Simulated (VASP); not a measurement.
BAs: band gap against strain

BAs (zinc blende, F-43m, 13.332 Å³/atom and stress up to 0.01 GPa in the relaxed cell, cube axes along x, y and z) under an engineering shear γ in the xy plane. LDA in VASP (plane waves, PAW), 600 eV, 12×12×12 Γ-centred mesh, Gaussian smearing 0.05 eV; ions are relaxed, or left where forces stay under 0.02 eV/Å, within the symmetry of each cell. Gaps are the smallest on the run's k-mesh, which can miss an edge that lies off it, without spin-orbit coupling; in all rows the valence edge lies at Γ and the conduction edge at about 1.1 Å⁻¹ from Γ.

Here s stands for strain and Eg for gap.

| strain (%) | gap (eV) |
|---|---|
| 0.00 | 1.11 |
| 0.50 | 1.08 |
| 1.00 | 1.05 |
| 1.50 | 1.02 |
| 3.00 | ? |

Task: Using a straight line, estimate the missing Eg at s = 3.00 from the other rows, showing the fit.

Result: Means: s 0.75000, Eg 1.065. About the means, the sum of products is -0.075000 and the sum of squares of s is 1.2500; the slope is their ratio. Least squares gives Eg = 1.110 - 0.0600·s. Residuals (row less fit): 0.000, 0.000, 0.000, 0.000; standard error 0.000 (degrees of freedom: 2). At the withheld row, Eg = 1.110 - 0.0600 × 3.0 = 0.930 eV. The calculation gives 0.88 eV, 0.050 eV below the prediction (21.7 % of the range of Eg in the table). The row lies outside the fitted rows, so this is an extrapolation. The scatter of the fitted rows lies at the last printed digit.

A polynomial of degree 2 through the 6 other runs of the series gives 0.88 there, so most of the miss is curvature that the fit leaves out. Spin-orbit coupling is left out, which can shift this property for BAs. Rows are the converged runs of the series near zero and its far end, less any whose ions stayed unrelaxed beside relaxed ones; series whose fitted rows scatter by over a few per cent of the range, as at a crossing or softening among them, aren't shown in this form. Most that stay on the fit to the last digits aren't either.
